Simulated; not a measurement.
The parent structure is CdTe in the zinc blende structure (space group F-43m, No. 216; a = 6.489 Å). Axes: x, y, z lie along the cube axes.

Structures relaxed with PBEsol/PAW, no SOC.

Base:

Simulated powder pattern, Cu Kα1, λ = 1.54056 Å (kinematic, ideal powder, no thermal factors, no anomalous dispersion; the 10 strongest lines at most, above 2 %, up to 2θ = 90°):

| 2θ (°) | I/Imax (%) | hkl |
|---|---|---|
| 23.73 | 100 | (111) |
| 39.24 | 79 | (220) |
| 46.37 | 49 | (311) |
| 56.70 | 13 | (400) |
| 62.32 | 20 | (331) |
| 71.12 | 26 | (422) |
| 76.17 | 14 | (333) |
| 84.37 | 8.4 | (440) |
| 89.22 | 15 | (531) |

Modification: biaxial strain +0.42 %, plane normal [111], relaxed out of plane (Cartesian); in-plane vectors clamped, the third vector and the atoms free.

### Question
Where do the lines fall after the change?

### Answer

Simulated powder pattern, Cu Kα1, λ = 1.54056 Å (kinematic, ideal powder, no thermal factors, no anomalous dispersion; the 10 strongest lines at most, above 2 %, up to 2θ = 90°):

```csv
2θ (°),I/Imax (%),hkl
23.65,100,(111)
23.81,34,(1 -1 1)
39.07,53,(220)
39.27,53,(202)
46.18,16,(131)
46.27,33,(311)
46.45,16,(3 -1 1)
56.59,18,(400)
62.04,13,(331)
70.92,18,(422)
```

The indices refer to the base's conventional cell; one index is shown for lines that coincide. The space group is now R3m (No. 160).

No phonon test of stability was made.
